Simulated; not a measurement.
The structure below was relaxed with r2SCAN (PAW, without spin-orbit coupling).

```xyz
2
Lattice="0.0000 2.2980 2.2980 2.2980 0.0000 2.2980 2.2980 2.2980 0.0000" Properties=species:S:1:pos:R:3 pbc="T T T"
C      0.0000     0.0000     0.0000
Mg     2.2980     2.2980     2.2980
```

**Question.** Find the space group and the Wyckoff positions.

**Answer.** Space group Fm-3m (No. 225); a = 4.596 Å, b = 4.596 Å, c = 4.596 Å, α = 90.00°, β = 90.00°, γ = 90.00°

| atom | site | symmetry | x | y | z |
|---|---|---|---|---|---|
| C | 4a | m-3m | 0.0000 | 0.0000 | 0.0000 |
| Mg | 4b | m-3m | 0.5000 | 0.5000 | 0.5000 |

This rocksalt MgC is a hypothetical cell, made from MgO by putting C in place of O. It was relaxed without spin polarisation, and its stability was not tested.
